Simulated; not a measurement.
**LiTaO3: response to strain**

Consider LiTaO3 (space group R3c, No. 161).

```
LiTaO3
1.0
    2.59549     1.49851     4.63811
   -2.59549     1.49851     4.63811
    0.00000    -2.99701     4.63811
Li Ta O
2 2 6
Direct
  0.70591   0.70591   0.70591
  0.20591   0.20591   0.20591
  0.98792   0.98792   0.98792
  0.48792   0.48792   0.48792
  0.62570   0.86899   0.26119
  0.86899   0.26119   0.62570
  0.26119   0.62570   0.86899
  0.76119   0.36899   0.12570
  0.36899   0.12570   0.76119
  0.12570   0.76119   0.36899
```

Cartesian axes are those of the cell as printed.

Strains are applied to the cell and any free atomic positions relax; under biaxial strain the out-of-plane vector relaxes too.

Method: PBE, PAW, 420 eV (spin-orbit coupling left out), earlier PAW set.

Notes on the quantities. band gap: an upper bound: an edge found on the path is not a true extremum; the base alone; energy relative to the base: free energy F; pressure: mean of the normal stresses, compression positive.

```tsv
variant	band gap	volume per atom	energy relative to the base	pressure
base	3.80 eV	10.82 Å³	0 meV/atom	0.00 GPa
biaxial strain −1.36 %, plane normal [001], relaxed out of plane	3.84 eV	?	+2.9 meV/atom	?
tensor shear ε_xz = +1.59 %	3.77 eV	10.82 Å³	+2.8 meV/atom	?
tensor shear ε_yz = −3.95 %	3.95 eV	10.81 Å³	?	1.05 GPa
```

### Question
What belongs in the blanks?

### Answer

- biaxial strain −1.36 %, plane normal [001], relaxed out of plane, volume per atom: 10.62 Å³
- biaxial strain −1.36 %, plane normal [001], relaxed out of plane, pressure: 2.16 GPa
- tensor shear ε_xz = +1.59 %, pressure: 0.20 GPa
- tensor shear ε_yz = −3.95 %, energy relative to the base: +19 meV/atom

Spin-orbit coupling, missing from the scalar runs, can matter with Ta. Stability against distortions was not tested.
